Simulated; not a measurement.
## Sn: alloy series

Consider Sn (space group I4_1/amd, No. 141).

```cif
data_Sn2
_chemical_formula_sum 'Sn2'
_space_group_name_H-M_alt 'P 1'
_space_group_IT_number 1
_cell_length_a 4.45621
_cell_length_b 4.45621
_cell_length_c 4.45621
_cell_angle_alpha 97.331
_cell_angle_beta 97.331
_cell_angle_gamma 138.140
loop_
_space_group_symop_operation_xyz
  'x, y, z'
loop_
_atom_site_label
_atom_site_type_symbol
_atom_site_fract_x
_atom_site_fract_y
_atom_site_fract_z
_atom_site_occupancy
Sn1 Sn 0.75000 0.25000 0.50000 1
Sn2 Sn 0.00000 0.00000 0.00000 1
```

The other end (x = 1) is Cd (space group I4_1/amd, No. 141; a hypothetical phase, not in the database extracts checked): 24.55 Å³/atom, gap zero; this end may not be an ambient phase.

Cd replaces a fraction x of Sn; each row is one arrangement (x, atoms in the cell, starting space group or random), fully relaxed.

All numbers come from r2SCAN (PAW; 500 eV plane waves; no spin-orbit coupling).

Candidates:
(a) x(Cd) = 0.25, 8 atoms, C2/m
(b) x(Cd) = 0.625, 8 atoms, Cm
(c) x(Cd) = 0.5, 6 atoms, Cm

Notes on the quantities. deviation of the volume from the linear: Vegard-type) interpolation.

Task: Order them by deviation of the volume from the linear, lowest first.

Result: (b) x(Cd) = 0.625, 8 atoms, Cm (-1.5 %), (a) x(Cd) = 0.25, 8 atoms, C2/m (-1.0 %), (c) x(Cd) = 0.5, 6 atoms, Cm (+1.8 %)

Each cell is one ordered arrangement of few atoms, which overstates ordering effects compared with a random alloy. Whether these cells are dynamically stable was not tested.
